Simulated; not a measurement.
YN, pressure series

The parent structure is YN in the rock salt structure (space group Fm-3m, No. 225; a = 4.906 Å).

Cell and atoms are relaxed at each pressure.

Level of theory: PBE (plane waves to 420 eV, PAW, no SOC).

Problem. Only one of these has no band gap. Which?
A) pressure 15 GPa
B) pressure 2.1 GPa
C) pressure 30 GPa
D) pressure 4.5 GPa
E) pressure 9 GPa

Solution. C, pressure 30 GPa. Computed: pressure 2.1 GPa: 0.19 eV; pressure 15 GPa: 0.06 eV; pressure 4.5 GPa: 0.17 eV; pressure 9 GPa: 0.12 eV; pressure 30 GPa: zero

A case with no gap was solved on a k-mesh chosen for an insulator, which is coarse for it. Load acts through the strain it causes; cell and atoms are relaxed under it. Stability against distortions was not tested. Competing high-pressure phases were not computed. All final runs are without spin polarisation. A zero or small gap of YN can be the functional's error rather than a property of the material.

The program is an electronic-structure code.
